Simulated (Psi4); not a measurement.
Psi4 1.11, BP86/def2-svpd: cyclopentadiene (C1=CCC=C1), 11 atoms. The geometry is a generated start, not checked to be a minimum at this level.

| Item | Result |
|---|---|
| task | energy |
| method | bp86 |
| basis | def2-svpd |
| memory | 3 GB |
| maxiter | 100 |
| keys of the molecule block | symmetry c1 |
| scf_type | df (default) |
| e_convergence | 1e-06 (default) |
| d_convergence | 1e-06 (default) |
| dft_radial_points | 75 (default) |
| dft_spherical_points | 302 (default) |
| basis functions | 148 |
| grid points | 235279 |

```xyz
11

C     -1.0481     0.7386    -0.2012
C      0.2269     1.1477    -0.1571
C      1.1172    -0.0246     0.0985
C      0.1482    -1.1560     0.1874
C     -1.0960    -0.6922     0.0123
H     -1.9173     1.3512    -0.3676
H      0.6002     2.1479    -0.2791
H      1.6863     0.0949     1.0230
H      1.8420    -0.1678    -0.7068
H      0.4458    -2.1729     0.3682
H     -2.0052    -1.2669     0.0225
```

With the defaults (diis = true, scf_initial_accelerator = adiis, damping_percentage = 0, level_shift = 0, level_shift_cutoff = 0.01, guess = auto, which took SAD, diis_max_vecs = 10, soscf = false, soscf_start_convergence = 0.01) it converges in 9 SCF iterations. One run each on 2 threads, with these changes:
- diis_max_vecs = 3
- diis = false, scf_initial_accelerator = none, damping_percentage = 60
- soscf = true, soscf_start_convergence = 0.001
- level_shift = 0.1, level_shift_cutoff = 0.001
- damping_percentage = 60
- scf_initial_accelerator = ediis
- guess = core
- guess = sadno
- damping_percentage = 20

**Question.** Which of these changes keep the SCF from converging, or lead it to another solution?

**Answer.** No convergence: diis = false, scf_initial_accelerator = none, damping_percentage = 60 (the run ends without SCF convergence in 100 iterations). The rest reach the solution of the defaults.

| setting | SCF iterations | JK calls | end |
|---|---|---|---|
| soscf = true, soscf_start_convergence = 0.001 | 7 | 23 | same solution |
| the defaults | 9 | 10 | same solution |
| level_shift = 0.1, level_shift_cutoff = 0.001 | 9 | 10 | same solution |
| scf_initial_accelerator = ediis | 9 | 10 | same solution |
| guess = sadno | 10 | 10 | same solution |
| guess = core | 12 | 12 | same solution |
| diis_max_vecs = 3 | 14 | 15 | same solution |
| damping_percentage = 20 | 21 | 22 | same solution |
| damping_percentage = 60 | 65 | 66 | same solution |
| diis = false, scf_initial_accelerator = none, damping_percentage = 60 | 100 | 101 | no convergence |

An SOSCF iteration holds several JK calls; a Hückel guess adds calls on atoms.
